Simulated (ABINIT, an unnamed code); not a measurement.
An ABINIT input for a self-consistent single point of Li3In (I4/mmm, 4 atoms in the cell) (DFT, PBEsol, plane waves, PAW (JTH v2.0 PBE PAW, files made for PBE)):

```
# Li3In, JTH v2.0 PBE PAW
pp_dirpath "./"
pseudos "Li.GGA_PBE-JTH.xml, In.GGA_PBE-JTH.xml"
acell 3*1.0
rprim
        -3.9320098393    3.9320098393    7.9899132330
         3.9320098393   -3.9320098393    7.9899132330
         3.9320098393    3.9320098393   -7.9899132330
natom 4
ntypat 2
znucl 3 49
typat 1 1 1 2
xcart
         0.0000000000    2.0807300000    2.1140400000
         2.0807300000    0.0000000000    2.1140400000
         0.0000000000    0.0000000000    4.2280800000
         0.0000000000    0.0000000000    0.0000000000
      Angstrom
ecut 20
pawecutdg 40
ixc -116133
occopt 7
tsmear 0.00734986
nband 16
kptopt 1
ngkpt 11 11 11
nshiftk 1
shiftk 0 0 0
nstep 60
tolvrs 1.0e-11
prtwf 0
prtden 0
enunit 1
```

Task: Write the same calculation as an input for the unnamed code.

Result: This is the input that was run; spellings and numerical settings could be chosen otherwise.

Unnamed-code input:
```yaml
# Li3In
crystal:
  lattice:
    - [-2.080730, 2.080730, 4.228080]
    - [2.080730, -2.080730, 4.228080]
    - [2.080730, 2.080730, -4.228080]
  atoms:
    - { symbol: Li, position: [0.750000, 0.250000, 0.500000] }
    - { symbol: Li, position: [0.250000, 0.750000, 0.500000] }
    - { symbol: Li, position: [0.500000, 0.500000, 0.000000] }
    - { symbol: In, position: [0.000000, 0.000000, 0.000000] }
kpoints:
  mp_grid:
    grid: [11, 11, 11]
hamiltonian:
  xc: pbesol
  pseudopotentials:
    paw: { folder: ./paw }
    kind: paw
scf:
  occupations:
    method: gaussian
    width: 0.2 eV
output:
  forces: true
  eigenvalues: true
  stress: true
```

Basis settings and potentials, where a program has them, do not carry over. This input uses DFT, PBEsol, plane waves, PAW files made with PBE.

The starting cell comes from a database of computed structures (which also holds hypothetical and non-ambient phases and stackings), without a prior relaxation at this level.
